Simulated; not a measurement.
## Several settings converged on the (110) slab of TiAl (cut from a parent of space group no. 123; 10 atoms in the cell)

```
CELL_PARAMETERS angstrom
      4.09035     0.00000     0.00000
      0.00000     4.02224     0.00000
      0.00000     0.00000    22.04452
ATOMIC_POSITIONS crystal
  Ti 0.00000 0.75000 0.31754
  Al 0.50000 0.25000 0.31754
  Ti 0.00000 0.25000 0.40877
  Al 0.50000 0.75000 0.40877
  Ti 0.00000 0.75000 0.50000
  Al 0.50000 0.25000 0.50000
  Ti 0.00000 0.25000 0.59123
  Al 0.50000 0.75000 0.59123
  Ti 0.00000 0.75000 0.68246
  Al 0.50000 0.25000 0.68246
```

Base method: PBE, PAW files (plane waves).

Base settings: basis.ecutwfc = 420 eV; kpoints.mp_grid.grid = 5 6 1; hamiltonian.xc = pbe; hamiltonian.pseudopotentials = {kind: paw} (the program's default PAW files); scf.occupations.method = gaussian; scf.occupations.width = 0.1 eV.

The count of work is k-points × plane waves × bands × iterations; it is no time. Core times come from one kind of shared machine, to one figure; runs under 30 s give none.

**The vacuum**

The mesh stays at the base's, so the ladder's end is converged at best in this setting alone.

Only quantities that move along the ladder and can be compared are tabulated.

| vacuum between outermost atoms (Å) | free energy less the last step's (meV/atom) | largest difference of a force vector from the last step's (eV/Å) | count of work / last |
|---|---|---|---|
| 3.0 | -117.81 | 0.919 | 0.29 |
| 4.0 | -25.33 | 0.121 | 0.35 |
| 5.0 | -2.56 | 0.063 | 0.34 |
| 6.0 | 1.27 | 0.026 | 0.40 |
| 7.0 | 0.88 | 0.012 | 0.40 |
| 8.0 | 0.41 | 0.005 | 0.42 |
| 10.0 | 0.07 | 0.001 | 0.48 |
| 12.0 | 0.01 | 0.000 | 0.53 |
| 14.0 | 0.00 | 0.000 | 0.58 |
| 17.0 | 0.00 | 0.000 | 0.66 |
| 20.0 | 0.00 | 0.000 | 0.74 |
| 25.0 | 0.00 | 0.000 | 0.87 |
| 30.0 | 0.00 | 0.000 | 1.0 |

Smallest vacuum between outermost atoms (Å) that holds the forces within 0.01 eV/Å of the last step, with all finer ones: 8.0, at 0.42 of the last step's count of work; the step before is off by 0.012 eV/Å.

Smallest vacuum between outermost atoms (Å) that holds the free energy within 0.5 meV/atom of the last step, with all finer ones: 8.0, at 0.42 of the last step's count of work; the step before is off by 0.88 meV/atom.

**The k-point mesh**

Only quantities that move along the ladder and can be compared are tabulated.

| kpoints.mp_grid.grid | free energy less the last step's (meV/atom) | largest difference of a force vector from the last step's (eV/Å) | count of work / last | core time / last (rough) |
|---|---|---|---|---|
| 2 2 1 | 95.95 | 0.195 | 0.039 | – |
| 3 3 1 | 11.94 | 0.103 | 0.030 | – |
| 4 4 1 | 8.34 | 0.057 | 0.074 | – |
| 4 5 1 | 4.72 | 0.045 | 0.074 | – |
| 5 5 1 | 2.43 | 0.061 | 0.088 | – |
| 5 6 1 | 1.15 | 0.038 | 0.099 | – |
| 6 6 1 | 0.26 | 0.031 | 0.13 | – |
| 7 7 1 | -0.23 | 0.015 | 0.13 | – |
| 8 8 1 | 0.00 | 0.004 | 0.21 | 0.2 |
| 9 10 1 | -0.20 | 0.009 | 0.25 | 0.3 |
| 11 11 1 | 0.06 | 0.006 | 0.30 | 0.3 |
| 13 13 1 | -0.04 | 0.002 | 0.40 | 0.4 |
| 15 15 1 | -0.04 | 0.001 | 0.53 | 0.5 |
| 18 18 1 | -0.03 | 0.001 | 0.83 | 0.8 |
| 21 21 1 | 0.00 | 0.000 | 1.0 | 1 |

Coarsest kpoints.mp_grid.grid that holds the forces within 0.005 eV/Å of the last step, with all finer ones: 13 13 1, at 0.40 of the last step's count of work and about 0.4 of the last step's time; the step before is off by 0.006 eV/Å.

Coarsest kpoints.mp_grid.grid that holds the free energy within 1 meV/atom of the last step, with all finer ones: 6 6 1, at 0.13 of the last step's count of work; the step before is off by 1.1 meV/atom.

**The plane-wave cutoff**

The mesh stays at the base's, so the ladder's end is converged at best in this setting alone.

Only quantities that move along the ladder and can be compared are tabulated.

| basis.ecutwfc | free energy less the last step's (meV/atom) | largest difference of a force vector from the last step's (eV/Å) | count of work / last |
|---|---|---|---|
| 210 eV | 1245.20 | 0.347 | 0.12 |
| 250 eV | 270.54 | 0.161 | 0.16 |
| 295 eV | 43.16 | 0.022 | 0.21 |
| 355 eV | 3.77 | 0.001 | 0.27 |
| 420 eV | 1.21 | 0.000 | 0.35 |
| 505 eV | 0.37 | 0.000 | 0.47 |
| 630 eV | 0.11 | 0.000 | 0.65 |
| 840 eV | 0.00 | 0.000 | 1.0 |

Coarsest basis.ecutwfc that holds the forces within 0.01 eV/Å of the last step, with all finer ones: 355 eV, at 0.27 of the last step's count of work; the step before is off by 0.022 eV/Å.

Coarsest basis.ecutwfc that holds the free energy within 2 meV/atom of the last step, with all finer ones: 420 eV, at 0.35 of the last step's count of work; the step before is off by 3.8 meV/atom.

On the base run: the starting cell has typed, rounded lattice constants, without a prior relaxation at this level. The slab is cut from that crystal, and its faces are unrelaxed. Its lattice was rescaled by up to half a per cent. Spin polarisation is off.

Keys are those of the program.
